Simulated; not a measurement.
ZrS2: stress against strain

ZrS2 (1T layered, P-3m1, 20.475 Å³/atom at rest, c along z) under an equal strain ε in the (0001) plane with the normal axis free, as in a coherent film. PBEsol-D3(BJ) in a plane-wave DFT program (PAW, default set), 420 eV, 11×11×6 Γ-centred mesh, Fermi-Dirac smearing 0.05 eV; ions are relaxed within the symmetry of each cell. Stress is positive for a compressed cell.

Here s stands for strain and y for stress xx.

| strain (%) | stress xx (GPa) |
|---|---|
| -3.00 | ? |
| -1.50 | 2.67 |
| -1.00 | 1.75 |
| -0.50 | 0.86 |
| 0.00 | 0.00 |
| 0.50 | -0.83 |
| 1.00 | -1.63 |
| 1.50 | -2.40 |

Taking a straight line for y over the 7 complete rows: Means: s 0, y 0.060. About the means, the sum of products is -11.830 and the sum of squares of s is 7.0000; the slope is their ratio. Least squares gives y = 0.060 - 1.6900·s. Residuals (row less fit): 0.075, 0.000, -0.045, -0.060, -0.045, 0.000, 0.075; standard error 0.061 (degrees of freedom: 5). The slope gives the biaxial elastic modulus of this plane = 169 ± 2 GPa.

**Question.** Estimate the missing y (s = -3.00); what did the run itself give?

**Answer.** y = 0.060 - 1.6900 × (-3.0) = 5.130 GPa. The calculation gives 5.62 GPa, 0.490 GPa above the prediction (6.1 % of the range of y in the table). The row lies outside the fitted rows, so this is an extrapolation. From the scatter of the fitted rows alone, a prediction at this place has a standard error of 0.096 GPa, so the miss is 5.1 times that.

One order more, fitted to all 13 runs of the series, follows each within 0.01, so the miss is the next term of a smooth law. This level leaves no gap over 0.05 eV at strain -3.00, where the mesh may be coarse. Rows are the converged runs of the series near zero and its far end; series whose fitted rows scatter by over a few per cent of the range, as at a crossing or softening among them, aren't shown in this form. Most that stay on the fit to the last digits aren't either.
